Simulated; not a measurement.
Start from NbN in the rock salt structure (space group Fm-3m, No. 225).

```yaml
crystal:
  lattice:
    - [0.00000, 2.20563, 2.20563]
    - [2.20563, 0.00000, 2.20563]
    - [2.20563, 2.20563, 0.00000]
  atoms:
    - { symbol: N, position: [0.00000, 0.00000, 0.00000] }
    - { symbol: Nb, position: [0.50000, 0.50000, 0.50000] }
```

Computed with plane-wave PAW DFT at the r2SCAN level (unnamed code 500 eV), no spin-orbit coupling.

Before the change:

| Item | Result |
|---|---|
| Volume per atom | 10.73 Å³ |

One thing is altered: hydrostatic tension (pressure −2 GPa).

Question: What does the calculation give for the volume per atom after the change?

Answer: The volume per atom rises by 0.07 Å³, from 10.73 Å³ to 10.80 Å³.

Load acts through the strain it causes; cell and atoms are relaxed under it. Whether these cells are dynamically stable was not tested. The final runs are not spin-polarised.
